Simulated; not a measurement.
The slab is Si(100) 2x1 dimer surface, one row of 4 dimers, 5 layers, bottom layer H-capped and fixed, every top atom capped by H; cell 7.7 x 15.3 Å; about 5 Å thick over the host's atoms, 24 atoms held; the lower dihydride is canted and the layers over it are shifted sideways by a few tenths of an Å, alike in all states. Method: PBE-D3(BJ) (plane waves to 420 eV, PAW). k mesh 2 x 1 x 1. The slab states were run without spin polarisation. Results hold for this slab, coverage and mesh. No zero-point or entropy terms are included. Each state was relaxed from one prepared geometry.

One ZrCl4 a cell is brought to Si(100)-2x1:H. Relaxed result near the molecule:

```
atom    x (Å)   y (Å)   z (Å)
------  -----  ------  ------
H(30)   8.806   4.440   9.009
H(31)   4.577   4.409   9.011
H(60)   4.591   8.284   8.954
H(61)   8.877   8.274   9.031
H(62)   8.808  12.156   9.013
H(63)   4.577  12.169   9.016
Zr(a0)  5.836   8.326  10.935
Cl(a1)  6.554   6.325   9.943
Cl(a2)  3.586   8.409  11.591
Cl(a3)  6.611  10.239   9.822
Cl(a4)  7.015   8.365  12.946
```

Question: What is the adsorption energy against the free ZrCl4 and the slab before, and how much of it is dispersion?

Answer: -0.57 eV (negative: bound); the D3 term gives -0.66 eV of it. Its closest contacts to the rest of the cell: Zr(a0)...H(60) 2.34 Å, Cl(a2)...H(60) 2.82 Å, Cl(a1)...H(31) 2.91 Å.
